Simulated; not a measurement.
```
CELL_PARAMETERS angstrom
      4.47139     0.00000     0.00000
      0.00000     4.47139     0.00000
      0.00000     0.00000     3.15347
ATOMIC_POSITIONS crystal
  Ir 0.50000 0.50000 0.50000
  Ir 0.00000 0.00000 0.00000
  O  0.69121 0.69121 0.00000
  O  0.30879 0.30879 0.00000
  O  0.80879 0.19121 0.50000
  O  0.19121 0.80879 0.50000
```

Method: PBEsol, DFPT electron-phonon coupling, linearised Boltzmann equation (plane waves, PAW, scalar-relativistic). Geometry: relaxed with this functional, without spin-orbit coupling.

**Question.** Estimate the phonon-limited resistivity at 300 K, by direction if it differs.

**Answer.** 7.0 (x), 7.0 (y), 11.3 (z) μΩ·cm.

**Question.** And the electrons' mean free path at that temperature?

**Answer.** 17.3 (x), 17.3 (y), 14.2 (z) nm, weighted by the current that each state carries. Wires not much wider than this gain resistivity from their walls.

A metal at this level (no band gap). Only scattering by harmonic phonons is included (no impurities, grain boundaries, electron-electron scattering or thermal expansion). Spin-orbit coupling is left out, which matters with elements this heavy. The run warned that the eigensolver left some states short of its tolerance. Halving the electron mesh (20x20x28) moves the resistivity by up to 2 % at 300 K, the mean free path by up to 2 %. Smearing 0.20 eV; phonons on a 3x3x4 q mesh, which this run doesn't test.
